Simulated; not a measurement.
## A computed series for BaCuSF: element substitutions

The parent structure is BaCuSF (space group P4/nmm, No. 129; a = 4.035 Å, c = 8.961 Å; relaxed here with PBEsol, starting from a computed database's cell, its experimental status unchecked).

Each row replaces one element on all its sites; cell and atoms are relaxed.

The values are results of PBEsol, no SOC, not measurements.

```csv
change,band gap,lattice parameter a
base,1.48 eV,4.035 Å
S → Pd,zero,4.656 Å
Cu → Pd,zero,4.279 Å
Ba → Be,0.28 eV,3.348 Å
```

Stability against distortions was not tested. As relaxed here, BaCuPdF, BaPdSF and BeCuSF are hypothetical phases, not in the database extracts checked. No Hubbard U is applied. None of the four final runs is spin-polarised, so the values leave out any magnetic order, which could change the gap. BaCuPdF changed shape or symmetry markedly on relaxing and may have left the parent's structure type. BaPdSF has a high density of states at the Fermi level and may be magnetic at this level. A zero or small gap of BeCuSF can be the functional's error rather than a property of the material.
